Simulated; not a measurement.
MgSe (F-43m, No. 216, 2 atoms in the cell; start mp-13031; a measured phase of this formula has another space group) was calculated with HSE06 (plane waves, PAW).

Settings: plane-wave cutoff 460 eV, 8×8×8 k mesh, Fermi–Dirac smearing 0.01 eV, scalar-relativistic PAW data made under PBE.

Cell (relaxed with PBEsol):

```cif
data_MgSe
_chemical_formula_sum 'Mg1 Se1'
_space_group_name_H-M_alt 'P 1'
_space_group_IT_number 1
_cell_length_a 4.19806
_cell_length_b 4.19806
_cell_length_c 4.19806
_cell_angle_alpha 60.000
_cell_angle_beta 60.000
_cell_angle_gamma 60.000
loop_
_space_group_symop_operation_xyz
  'x, y, z'
loop_
_atom_site_label
_atom_site_type_symbol
_atom_site_fract_x
_atom_site_fract_y
_atom_site_fract_z
_atom_site_occupancy
Mg1 Mg 0.00000 0.00000 0.00000 1
Se1 Se 0.25000 0.25000 0.25000 1
```

### Question
Give the computed band gap.

### Answer

* **band gap**: 3.64 eV (on the SCF k mesh) (direct)

Note: cell and atoms aren't relaxed at this level (pressure 0.4 GPa).

Spin–orbit coupling is not included.

Static lattice: no zero-point or thermal effects.

It cost around 80 core-seconds (rough) of CPU time.

A start named mp-… is a Materials Project structure, which need not be a measured phase.
